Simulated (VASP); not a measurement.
# GaN: stress against strain

GaN (zinc blende, F-43m, 11.776 Å³/atom and stress up to 0.24 GPa in the relaxed cell, cube axes along x, y and z) under a strain ε along a cube axis (axis z), the other axes held. PBE in VASP (plane waves, PAW), 600 eV, 12×12×12 Γ-centred mesh, Gaussian smearing 0.05 eV; ions are relaxed, or left where forces stay under 0.02 eV/Å, within the symmetry of each cell. Stress is positive for a compressed cell.

Here s stands for strain and y for stress zz.

```csv
strain (%),stress zz (GPa)
-3.00,?
-1.50,3.58
-1.00,2.30
-0.50,1.02
0.00,-0.24
0.50,-1.49
1.00,-2.73
1.50,-3.96
```

Question: Fit y against s with a straight line, and predict the withheld value at s = -3.00.

Answer: Means: s 0, y -0.217. About the means, the sum of products is -17.595 and the sum of squares of s is 7.0000; the slope is their ratio. Least squares gives y = -0.217 - 2.5136·s. Residuals (row less fit): 0.027, 0.003, -0.020, -0.023, -0.016, 0.001, 0.027; standard error 0.023 (degrees of freedom: 5). The slope gives the elastic constant C11 = 251.4 ± 0.9 GPa (± standard error of the fit, which holds the terms cut off). At the withheld row, y = -0.217 - 2.5136 × (-3.0) = 7.324 GPa. The calculation gives 7.49 GPa, 0.166 GPa above the prediction (1.4 % of the range of y in the table). The row lies outside the fitted rows, so this is an extrapolation. From the scatter of the fitted rows alone, a prediction at this place has a standard error of 0.036 GPa, so the miss is 4.6 times that.

A polynomial of degree 2 through the 12 other runs of the series gives 7.50 there, so most of the miss is curvature that the fit leaves out. GaN is here a metastable form; wurtzite is the usual one. Rows are the converged runs of the series near zero and its far end, less any whose ions stayed unrelaxed beside relaxed ones; series whose fitted rows scatter by over a few per cent of the range, as at a crossing or softening among them, aren't shown in this form. Most that stay on the fit to the last digits aren't either.
